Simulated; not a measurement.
## CaS, response to strain

Start from CaS in the rock salt structure (space group Fm-3m, No. 225; a = 5.633 Å). Axes: x, y, z lie along the cube axes.

Strains are applied to the cell and any free atomic positions relax; under biaxial strain the out-of-plane vector relaxes too.

Calculations: PBEsol, without spin-orbit coupling.

```json
[
 {"biaxial strain, plane normal [001], relaxed out of plane (%)": "0", "out-of-plane strain (%)": "0.00"},
 {"biaxial strain, plane normal [001], relaxed out of plane (%)": "0.5", "out-of-plane strain (%)": "?"},
 {"biaxial strain, plane normal [001], relaxed out of plane (%)": "1", "out-of-plane strain (%)": "-0.33"},
 {"biaxial strain, plane normal [001], relaxed out of plane (%)": "1.5", "out-of-plane strain (%)": "-0.49"},
 {"biaxial strain, plane normal [001], relaxed out of plane (%)": "2", "out-of-plane strain (%)": "-0.65"},
 {"biaxial strain, plane normal [001], relaxed out of plane (%)": "2.5", "out-of-plane strain (%)": "-0.81"},
 {"biaxial strain, plane normal [001], relaxed out of plane (%)": "3", "out-of-plane strain (%)": "-0.97"}
]
```

Question: Fit ε⊥ = −νε + γε² (strains in %) to the rows shown and predict the withheld row.

Answer: Least squares on the printed values gives ν = 0.33 (the biaxial Poisson response) and γ = 0.003 (largest residual 0.00 %); this predicts -0.16 %, and the run gives -0.17 %, in agreement.

Whether these cells are dynamically stable was not tested.
